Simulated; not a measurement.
**Cell volume against guest size in polar orthorhombic HfO2**

Cells of 16 cation and 32 anion sites of HfO2, atoms and cell relaxed at PBE from the phase named, static lattice at 0 K. Metal guests replace cations. These are ordered model cells; other placings weren't searched. A relaxation keeps the symmetry of its start, so cells that end above P1 had no distortion open that lowers it, and may be saddles; none was kicked.

Plane-wave PAW runs of the program, PBE at 420 eV, without spin–orbit coupling or a Hubbard term. No spin polarisation.

Radii are Shannon's six-fold crystal radii of the formal state, as pymatgen tabulates them.

The volume doesn't rise steadily with the radius in this series (the cell with Ge is larger than that with Ti), so a straight line is only a rough guide.

| cell | radius (Å) | cell volume (Å³) |
|---|---|---|
| with one Ge | 0.67 | 549.7 |
| with one Ti | 0.74 | 546.2 |
| with one Sn | 0.83 | 550.1 |
| undoped | 0.85 | ? |
| with one Ce | 1.01 | 555.8 |

### Question
Fit a straight line to the 4 rows with values and predict the withheld one.

### Answer
The means are 0.812 Å and 550.45 Å³; Σ(x − x̄)(y − ȳ) = 1.465 and Σ(x − x̄)² = 0.0649, so the slope is 22.59 Å³ per Å, and the rows scatter about the line by 1.89 Å³ (root mean square). At 0.85 the line gives 550.45 + (22.59) × (0.038) = 551.3 Å³. The run itself gave 547.6 Å³, -3.7 Å³ from the line.
